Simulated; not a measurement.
**K2Se: response to strain**

Base system: K2Se in the anti-fluorite structure (space group Fm-3m, No. 225; a = 7.610 Å). Axes: x, y, z lie along the cube axes.

Strains are applied to the cell and any free atomic positions relax.

All numbers come from PBEsol/PAW, without spin-orbit coupling.

Notes on the quantities. energy relative to the base: free energy F; pressure: mean of the normal stresses, compression positive.

```csv
variant,energy relative to the base,band gap,smallest direct gap,shortest interatomic distance,pressure
base,0 meV/atom,2.11 eV,2.27 eV,3.295 Å,0.01 GPa
tensor shear ε_xy = +1.71 %,+1.1 meV/atom,2.07 eV,2.24 eV,3.271 Å,0.02 GPa
tensor shear ε_xy = +1.43 %,+0.8 meV/atom,2.08 eV,2.24 eV,3.275 Å,0.01 GPa
tensor shear ε_xy = +0.29 %,0.0 meV/atom,2.11 eV,2.27 eV,3.290 Å,0.01 GPa
tensor shear ε_xy = +2.00 %,+1.5 meV/atom,2.07 eV,2.23 eV,3.267 Å,0.02 GPa
tensor shear ε_xy = +0.86 %,+0.3 meV/atom,2.09 eV,2.25 eV,3.283 Å,0.01 GPa
tensor shear ε_xy = +1.14 %,+0.5 meV/atom,2.09 eV,2.25 eV,3.279 Å,0.01 GPa
tensor shear ε_xy = +0.57 %,+0.1 meV/atom,2.10 eV,2.26 eV,3.287 Å,0.01 GPa
```

Stability against distortions was not tested.
